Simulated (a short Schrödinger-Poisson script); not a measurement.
From a short Schrödinger-Poisson script (our own, NumPy): 1D Poisson equation in equilibrium, electrons quantum, Hartree (BenDaniel-Duke, 12 states a valley, the channel's in-plane mass for all, wave functions free to enter the dielectric), parabolic valleys, classical holes, full ionisation, no traps, pinning or gate leakage.

System: symmetric double-gate stack, Al2O3 on p-type Si(100), at 300 K.

From the gate side: 6.4 nm Al2O3; 4 nm Si, acceptors 1e15 cm⁻³; 6.4 nm Al2O3.

The device is made up for the run: typed textbook-type constants, with dimensions and the other settings drawn at random. Al2O3: permittivity 9, conduction-band edge (eV) 2.7, gap (eV) 6.8, electron mass (mₑ) 0.3. Si: permittivity 11.7, conduction-band edge (eV) 0, gap (eV) 1.124, Nv at 300 K (cm⁻³) 3.1e19.

Channel valleys (confinement mass, in-plane density-of-states mass, number): Δ2 0.916, 0.19, 2; Δ4 0.19, 0.417, 4. At the gates, both at one voltage, the conduction-band edge of layer 1 lies 2.83 eV − eVg above the Fermi level of the channel. Gaps are held at their typed values at every temperature. Mesh 0.03 nm at interfaces.

Q: Give the lowest subband against the Fermi level at Vg = 1.6 V (meV); the sheet density of all electrons at Vg = 1.6 V (cm⁻²); the sheet density of all electrons at Vg = 0.4 V (cm⁻²).

A: lowest subband against the Fermi level at Vg = 1.6 V (meV): -47.9; sheet density of all electrons at Vg = 1.6 V (cm⁻²): 1.95e13; sheet density of all electrons at Vg = 0.4 V (cm⁻²): 3.50e12.
